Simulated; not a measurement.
**Cd(OH)₂ (P-3m1, No. 164; layered brucite type): equilibrium volume per atom by level of theory**

No measured value is used here.

```csv
level (code),value (Å³/atom)
LDA,9.17
PBE,10.69
PBEsol,9.75
PBE-D3(BJ),10.02
PBE-D4,10.03
r²SCAN,9.98
r²SCAN-D4,9.79
r²SCAN+rVV10,9.70
```

LDA, PBE, PBEsol, PBE-D3(BJ), PBE-D4, r²SCAN, r²SCAN-D4, r²SCAN+rVV10: the relaxation could not lower the start's symmetry, so the cell can be a saddle point above a distorted one. The program's density-functional and Hartree–Fock values are scalar-relativistic unless marked +SOC, with PAW data made under PBE.

The program is a first-principles code.
